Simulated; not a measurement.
KMgF3: transverse stress against strain

KMgF3 (cubic perovskite, Pm-3m, 13.327 Å³/atom at rest, cube axes along x, y and z) under a strain ε along a cube axis (axis z), the other axes held. PBE in a plane-wave DFT program (PAW, default set), 420 eV, 8×8×8 Γ-centred mesh, Fermi-Dirac smearing 0.05 eV; ions are relaxed within the symmetry of each cell. Stress is positive for a compressed cell.

Here s stands for strain and y for stress xx.

```csv
strain (%),stress xx (GPa)
-3.00,?
-1.20,0.49
-0.60,0.24
0.00,0.01
0.60,-0.22
1.20,-0.45
```

Task: Using a straight line, estimate the missing y at s = -3.00 from the other rows, showing the fit.

Result: Means: s 0, y 0.014. About the means, the sum of products is -1.4040 and the sum of squares of s is 3.6000; the slope is their ratio. Least squares gives y = 0.014 - 0.3900·s. Residuals (row less fit): 0.008, -0.008, -0.004, 0.000, 0.004; standard error 0.007 (degrees of freedom: 3). The slope gives the elastic constant C12 = 39 ± 0.4 GPa. At the withheld row, y = 0.014 - 0.3900 × (-3.0) = 1.184 GPa. The calculation gives 1.26 GPa, 0.076 GPa above the prediction (4.4 % of the range of y in the table). The row lies outside the fitted rows, so this is an extrapolation. From the scatter of the fitted rows alone, a prediction at this place has a standard error of 0.014 GPa, so the miss is 5.4 times that.

One order more, fitted to all 11 runs of the series, follows each within 0.01, so the miss is the next term of a smooth law. The primitive cell can neither tilt nor turn polar against its symmetry, as such crystals can under strain. Rows are the converged runs of the series near zero and its far end; series whose fitted rows scatter by over a few per cent of the range, as at a crossing or softening among them, aren't shown in this form. Most that stay on the fit to the last digits aren't either.
